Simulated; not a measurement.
AlN (wurtzite), cut as (11-20) film, 6 layers, bare; geometry relaxed with PBE. The relaxation kept the symmetry of its start, so a lower minimum of less symmetry isn't excluded. The in-plane lattice is held at the bulk value. The smallest surface cell admits no reconstruction. With PBE the gap on the k-mesh of the run is 2.96 eV. k-points: Γ-centred 5×5×1 mesh; occupations: Fermi-Dirac, 0.020 eV; spin polarisation not allowed. Scalar-relativistic, no spin-orbit coupling.

### Question
What gap does HSE06 give on the same geometry and mesh?

### Answer
4.18 eV, wider by 1.23 eV.
